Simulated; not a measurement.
# PbTe, response to strain

Base system: PbTe in the rock salt structure (space group Fm-3m, No. 225).

```
CELL_PARAMETERS angstrom
      0.00000     3.28473     3.28473
      3.28473     0.00000     3.28473
      3.28473     3.28473     0.00000
ATOMIC_POSITIONS crystal
  Te 0.50000 0.50000 0.50000
  Pb 0.00000 0.00000 0.00000
```

Cartesian axes are those of the cell as printed.

Strains are applied to the cell and any free atomic positions relax; under biaxial strain the out-of-plane vector relaxes too.

Method: Kohn–Sham DFT with the PBE functional, run with PAW and 420 eV plane waves, spin-orbit coupling left out.

Notes on the quantities. in-plane stress: mean in-plane stress (compression positive); energy relative to the base: free energy F.

| variant | in-plane stress | energy relative to the base | gap character |
|---|---|---|---|
| base | – | 0 meV/atom | – |
| biaxial strain −2.50 %, plane normal [111], relaxed out of plane | +1.5 GPa | +8.2 meV/atom | indirect, T → L |
| biaxial strain −2.08 %, plane normal [111], relaxed out of plane | +1.3 GPa | +5.6 meV/atom | indirect, T → L |
| biaxial strain −1.67 %, plane normal [111], relaxed out of plane | +1.0 GPa | +3.6 meV/atom | indirect, T → L |
| biaxial strain −1.25 %, plane normal [111], relaxed out of plane | +0.7 GPa | +2.0 meV/atom | indirect, T → L |
| biaxial strain −0.83 %, plane normal [111], relaxed out of plane | +0.5 GPa | (withheld) | indirect, T → L |
| biaxial strain −0.42 %, plane normal [111], relaxed out of plane | +0.2 GPa | +0.2 meV/atom | indirect, T → L |
| biaxial strain +0.42 %, plane normal [111], relaxed out of plane | (withheld) | +0.2 meV/atom | indirect, L → T |
| biaxial strain +1.25 %, plane normal [111], relaxed out of plane | -0.7 GPa | (withheld) | indirect, L → T |
| biaxial strain +2.08 %, plane normal [111], relaxed out of plane | -1.1 GPa | +5.3 meV/atom | indirect, L → T |

**Question.** Some entries are withheld; estimate them.

**Answer.** 
- biaxial strain −0.83 %, plane normal [111], relaxed out of plane, energy relative to the base: +0.9 meV/atom
- biaxial strain +0.42 %, plane normal [111], relaxed out of plane, in-plane stress: -0.2 GPa
- biaxial strain +1.25 %, plane normal [111], relaxed out of plane, energy relative to the base: +1.9 meV/atom

Spin-orbit coupling, missing from the scalar runs, can matter with Pb and Te. No phonon test of stability was made. k-point labels follow each cell's own Brillouin zone.
